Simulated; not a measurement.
# BaS: band gap against strain

BaS (rock salt, Fm-3m, 33.212 Å³/atom at rest, cube axes along x, y and z) under a strain ε along a cube axis (axis z), the other axes held. PBE in a plane-wave DFT program (PAW, default set), 420 eV, 9×9×9 Γ-centred mesh, Fermi-Dirac smearing 0.05 eV; ions are relaxed within the symmetry of each cell. Gaps are the smallest over the k-mesh and a band path, without spin-orbit coupling; in all rows the valence edge lies at Γ and the conduction edge at about 1.0 Å⁻¹ from Γ.

Here s stands for strain and Eg for gap.

```csv
strain (%),gap (eV)
-3.00,?
-1.50,2.17
-1.00,2.19
-0.50,2.21
0.00,2.23
```

Fit Eg against s with a straight line, and predict the withheld value at s = -3.00.

Means: s -0.75000, Eg 2.200. About the means, the sum of products is 0.050000 and the sum of squares of s is 1.2500; the slope is their ratio. Least squares gives Eg = 2.230 + 0.0400·s. Residuals (row less fit): 0.000, 0.000, 0.000, 0.000; standard error 0.000 (degrees of freedom: 2). Over these rows the gap moves by 4.0 ± 0.3 eV per unit strain. At the withheld row, Eg = 2.230 + 0.0400 × (-3.0) = 2.110 eV. The calculation gives 2.10 eV, 0.010 eV below the prediction (7.7 % of the range of Eg in the table). The row lies outside the fitted rows, so this is an extrapolation. The fitted rows scatter only by rounding.

Rows are the converged runs of the series near zero and its far end; series whose fitted rows scatter by over a few per cent of the range, as at a crossing or softening among them, aren't shown in this form. Most that stay on the fit to the last digits aren't either.
